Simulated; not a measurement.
**(Hf,La)(O,F)O: Hf₃LaFO₇**

A 24-atom cell of (Hf,La)(O,F)O started in the polar orthorhombic (Pca2_1) structure, site fractions Hf 0.750, La 0.250, O 0.750, F 0.250, short-range order -0.17 among the nearest mixed sites of the first mixed sublattice (0 is random, a negative value favours unlike neighbours), space group P1 at the end.

Levels used, each named beside its values: PBE (plane waves to 420 eV, PAW); PBE with spin-orbit coupling (plane waves to 420 eV, PAW). Geometries and values that name no level are of the first. Values not marked SOC have no spin–orbit coupling; PBE gaps are too small against experiment. Its k-point mesh 4×4×4, Fermi–Dirac width 0.01 eV.

| Item | Result |
|---|---|
| volume per atom | 12.65 Å³ |
| Hf–O bonds (within 1.22 times the sum of covalent radii) | 2.204 Å on average, from 1.988 to 2.938 (39) |
| La–O bonds (within 1.22 times the sum of covalent radii) | 2.499 Å on average, from 2.371 to 2.834 (13) |
| F–Hf bonds (within 1.22 times the sum of covalent radii) | 2.288 Å on average, from 2.182 to 2.502 (4) |
| F–La bonds (within 1.22 times the sum of covalent radii) | 2.466 Å on average, from 2.403 to 2.571 (3) |
| check of the structure type | not passed: over a tenth of the atoms count other neighbours than the ideal type within 1.2 times their shortest bond (scaled by covalent radii), so no mixing enthalpy is given |
| PBE gap over the mesh and listed points off it | 4.05 eV |
| PBE+SOC gap over the mesh and listed points off it | 4.03 eV |

```
CELL_PARAMETERS angstrom
     -0.03546     5.32455     5.21567
     -0.23744    -5.50523     5.39714
      5.18941    -5.30778    -0.04792
ATOMIC_POSITIONS crystal
  La 0.21545 0.99231 0.97714
  Hf 0.74060 0.46744 0.02005
  Hf 0.24582 0.48460 0.99713
  Hf 0.70588 0.03446 0.96048
  Hf 0.74221 0.95551 0.49664
  Hf 0.25338 0.47006 0.49273
  Hf 0.72512 0.51456 0.47284
  La 0.23162 0.99233 0.48531
  O  0.40779 0.08559 0.27699
  O  0.92577 0.50416 0.33270
  O  0.37112 0.55223 0.74881
  O  0.81558 0.03982 0.74616
  O  0.58346 0.41075 0.22505
  F  0.05392 0.85034 0.23468
  O  0.05120 0.37129 0.78740
  F  0.59356 0.79902 0.88434
  O  0.73924 0.66965 0.70048
  O  0.35901 0.14734 0.73113
  O  0.82114 0.13565 0.22494
  O  0.35350 0.61963 0.26610
  O  0.10294 0.80858 0.74483
  O  0.64789 0.34088 0.74633
  O  0.66125 0.83288 0.25233
  O  0.10454 0.37292 0.19539
```
